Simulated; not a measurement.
Relaxation of the outer planes of the (110) surface of rock-salt NbC in its 1x1 cell (cut with top plane C + Nb, bottom plane C + Nb), outermost plane spacing 1.59 Å in the ideal cut.

Computed with PBE (plane waves to 420 eV, PAW).

Set-up: 14 atoms, C7Nb7, 9.5 Å thick at the start (thin: gaps and levels are the slab's own); mesh 12x9x1; 0.1 eV smearing; dipole correction on; all atoms relaxed; symmetry of the start imposed; no spin, no spin-orbit, no U.

```tsv
plane	atoms	bulk spacing to the next (Å)	relaxed spacing (Å)	change (%)	rumpling (Å)
1	C + Nb	1.586	1.446	-8.8	0.18 (C outermost)
2	C + Nb	1.586	1.629	2.7	0.03 (Nb outermost)
```
